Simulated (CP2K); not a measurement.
A self-consistent single point of ZnTe (P1, 2 atoms in the cell) with CP2K.

Method of the run: CP2K 2026.2 with PBE, GPW, DZVP-MOLOPT-SR-GTH basis, GTH-PBE potentials (GTH_POTENTIALS).

The change in words: atoms moved at random. Reference geometry:
```yaml
crystal:
  lattice:
    - [4.29320, 0.00000, 0.00000]
    - [2.14660, 3.71802, 0.00000]
    - [2.14660, 1.23934, 3.50539]
  atoms:
    - { symbol: Zn, position: [0.50000, 0.50000, 0.50000] }
    - { symbol: Te, position: [0.25000, 0.25000, 0.25000] }
```

Reference input (self-consistent single point, DFT PBE, GPW, DZVP-MOLOPT-SR-GTH basis, GTH-PBE potentials (GTH_POTENTIALS)): CUTOFF = 600 Ry; REL_CUTOFF = 50 Ry; KPOINTS/SCHEME = MONKHORST-PACK 6 6 6; GAMMA_CENTERED = T; XC_FUNCTIONAL = PBE; Zn/BASIS_SET = DZVP-MOLOPT-SR-GTH; Zn/POTENTIAL = GTH-PBE-q12; Te/BASIS_SET = DZVP-MOLOPT-SR-GTH; Te/POTENTIAL = GTH-PBE-q6; METHOD = GPW; EPS_DEFAULT = 1e-10; NGRIDS = 5. This run's input differs from it in these lines:

```diff
@@ -65,4 +65,4 @@
       SCALED
-      Zn       0.50000000     0.50000000     0.50000000
-      Te       0.25000000     0.25000000     0.25000000
+      Zn       0.49417000     0.49736700     0.50015800
+      Te       0.25583000     0.25263300     0.24984200
     &END COORD
```

Output (repeated stretches shortened):

```
 SCF WAVEFUNCTION OPTIMIZATION

  Step     Update method      Time    Convergence         Total energy    Change
     1 NoMix/Diag. 0.20E+00      -     1.46225664       -68.8293349297 -6.88E+01
     2 Broy./Diag. 0.20E+00      -     0.03542601       -68.8956203168 -6.63E-02
     3 Broy./Diag. 0.20E+00      -     0.05519956       -68.7664728075  1.29E-01
     4 Broy./Diag. 0.20E+00      -     0.01584867       -68.6979548040  6.85E-02
     5 Broy./Diag. 0.20E+00      -     0.00405548       -68.7330289870 -3.51E-02
     6 Broy./Diag. 0.20E+00      -     0.00203993       -68.7332521346 -2.23E-04
   [... 3 lines left out ...]
    10 Broy./Diag. 0.20E+00      -     0.00000821       -68.7217331757 -1.31E-04
    11 Broy./Diag. 0.20E+00      -     0.00000140       -68.7217444759 -1.13E-05
    12 Broy./Diag. 0.20E+00      -     0.00000184       -68.7217481361 -3.66E-06
    13 Broy./Diag. 0.20E+00      -     0.00000004       -68.7217488980 -7.62E-07
  *** SCF run converged in    13 steps ***

  Overlap energy of the core charge distribution:               0.00000000714474
  Self energy of the core charge distribution:                -97.31188111115264
  Core Hamiltonian energy:                                     29.06960501755804
  Hartree energy:                                              10.35563150754289
  Exchange-correlation energy:                                -10.83510431905868

  Total energy:                                               -68.72174889796565

 ENERGY| Total FORCE_EVAL ( QS ) energy [hartree]            -68.721748166977306

 FORCES| Atomic forces [hartree/bohr]
 FORCES|   Atom     x               y               z               |f|
 FORCES|      1  7.51769150E-03  2.93358226E-03 -2.30238913E-04   8.07307874E-03
   [... lines left out ...]

 STRESS| Analytical stress tensor [bar]
 STRESS|                        x                   y                   z
 STRESS|      x        3.88571615625E+04   9.68151309736E+03   7.03738703470E+03
 STRESS|      y        9.68151309736E+03   3.21535256435E+04   2.61538838549E+03
 STRESS|      z        7.03738703470E+03   2.61538838549E+03   3.49606624366E+04
 STRESS| 1/3 Trace                                             3.53237832142E+04
```

The run converged in 13 iterations. Against the reference run the free energy goes up by 6.7 meV/atom, the pressure stays near 3.53 GPa while the xx stress (positive for compression) goes from 3.46 to 3.89 GPa, the largest force goes from 0.000 to 0.415 eV/Å and the gap on the mesh goes from 1.430 to 1.357 eV.

The starting cell comes from a database of computed structures (which also holds hypothetical and non-ambient phases and stackings), without a prior relaxation at this level. Its lattice was rescaled by a random factor within 2.5 % of one. For this run, on top of that: atoms moved at random. Spin-orbit coupling is off. Values carry the incompleteness of an atom-centred basis. With a pressure of about 4 GPa the cell is away from its equilibrium volume at this level.
